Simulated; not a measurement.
## A computed series for V3Ga: pressure series

Take V$_{3}$Ga in the A15 (Cr3Si type) structure (space group Pm-3n, No. 223; a cell from a computed database, its experimental status unchecked) as the base.

```yaml
crystal:
  lattice:
    - [4.72260, 0.00000, 0.00000]
    - [0.00000, 4.72260, 0.00000]
    - [0.00000, 0.00000, 4.72260]
  atoms:
    - { symbol: V, position: [0.50000, 0.25000, 0.00000] }
    - { symbol: V, position: [0.50000, 0.75000, 0.00000] }
    - { symbol: V, position: [0.25000, 0.00000, 0.50000] }
    - { symbol: V, position: [0.75000, 0.00000, 0.50000] }
    - { symbol: V, position: [0.00000, 0.50000, 0.25000] }
    - { symbol: V, position: [0.00000, 0.50000, 0.75000] }
    - { symbol: Ga, position: [0.50000, 0.50000, 0.50000] }
    - { symbol: Ga, position: [0.00000, 0.00000, 0.00000] }
```

Cell and atoms are relaxed at each pressure.

Level of theory: plane-wave PAW DFT at the PBEsol level (unnamed code 420 eV), no SOC.

Notes on the quantities. enthalpy: H = E + PV relative to the base's energy.

```
variant                enthalpy     density
----------------  -------------  ----------
base                          –  7.02 g/cm³
pressure −2 GPa   -0.17 eV/atom  6.94 g/cm³
pressure −1 GPa   -0.08 eV/atom  6.98 g/cm³
pressure 0.3 GPa  +0.02 eV/atom  7.03 g/cm³
pressure 0.7 GPa  +0.06 eV/atom  7.04 g/cm³
pressure 1.5 GPa  +0.12 eV/atom  7.07 g/cm³
pressure 3 GPa    +0.24 eV/atom  7.13 g/cm³
pressure 5 GPa    +0.41 eV/atom  7.20 g/cm³
pressure 7.5 GPa  +0.60 eV/atom  7.28 g/cm³
pressure 10 GPa   +0.80 eV/atom  7.37 g/cm³
```

Load acts through the strain it causes; cell and atoms are relaxed under it. No phonon test of stability was made. Competing high-pressure phases were not computed. Starting moments died away, wholly or in part, for the base; another magnetic solution may exist. The final runs are not spin-polarised. V3Ga has a high density of states at the Fermi level and may be magnetic at this level.
